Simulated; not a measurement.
How far to go with the k-point mesh: a (110) slab of BP (cut from a parent of space group no. 216; 12 atoms in the cell)

```
CELL_PARAMETERS angstrom
      4.56270     0.00000     0.00000
      0.00000     3.22632     0.00000
      0.00000     0.00000    22.06580
ATOMIC_POSITIONS crystal
  B  0.00000 0.75000 0.39034
  B  0.50000 0.25000 0.31723
  B  0.00000 0.75000 0.53655
  B  0.50000 0.25000 0.46345
  B  0.00000 0.75000 0.68277
  B  0.50000 0.25000 0.60966
  P  0.25000 0.75000 0.31723
  P  0.75000 0.25000 0.39034
  P  0.25000 0.75000 0.46345
  P  0.75000 0.25000 0.53655
  P  0.25000 0.75000 0.60966
  P  0.75000 0.25000 0.68277
```

Method of the run: PBE (plane waves, PAW).

Base settings: basis.ecutwfc = 420 eV; kpoints.mp_grid.grid = 5 7 1; hamiltonian.xc = pbe; hamiltonian.pseudopotentials = {kind: paw} (the program's default PAW files); scf.occupations.method = fermi_dirac; scf.occupations.width = 0.05 eV.

Only quantities that move along the ladder and can be compared are tabulated.

The count of work is k-points × plane waves × bands × iterations; it is no time. 

The starting cell has typed, rounded lattice constants, without a prior relaxation at this level. The slab is cut from that crystal, and its faces are unrelaxed. Its lattice was rescaled by up to half a per cent. Spin polarisation is off, though cut faces can carry moments. In the base run, forces exceed 1 eV/Å.

Steps (kpoints.mp_grid.grid): 2 2 1; 2 3 1; 3 4 1; 4 5 1; 4 6 1; 5 6 1; 5 7 1; 5 8 1; 6 9 1; 7 10 1; 9 12 1; 10 14 1; 12 16 1; 14 19 1; 16 22 1; 19 26 1.

**Question.** What is the coarsest kpoints.mp_grid.grid that holds the forces within 0.01 eV/Å of the last step, with all finer ones?

**Answer.** 6 9 1, at 0.14 of the last step's count of work; the step before is off by 0.022 eV/Å.

**Question.** What is the coarsest kpoints.mp_grid.grid that holds the free energy within 0.5 meV/atom of the last step, with all finer ones?

**Answer.** 5 7 1, at 0.076 of the last step's count of work; the step before is off by 1.5 meV/atom.

```tsv
kpoints.mp_grid.grid	free energy less the last step's (meV/atom)	largest difference of a force vector from the last step's (eV/Å)	count of work / last
2 2 1	245.34	0.394	0.029
2 3 1	48.90	0.255	0.029
3 4 1	16.91	0.085	0.038
4 5 1	4.50	0.050	0.057
4 6 1	1.80	0.040	0.076
5 6 1	1.46	0.031	0.076
5 7 1	0.31	0.023	0.076
5 8 1	0.00	0.022	0.095
6 9 1	-0.02	0.007	0.14
7 10 1	-0.04	0.004	0.17
9 12 1	-0.01	0.002	0.25
10 14 1	0.00	0.002	0.34
12 16 1	0.01	0.001	0.45
14 19 1	0.00	0.000	0.57
16 22 1	0.00	0.000	0.77
19 26 1	0.00	0.000	1.0
```

Keys are those of the program.
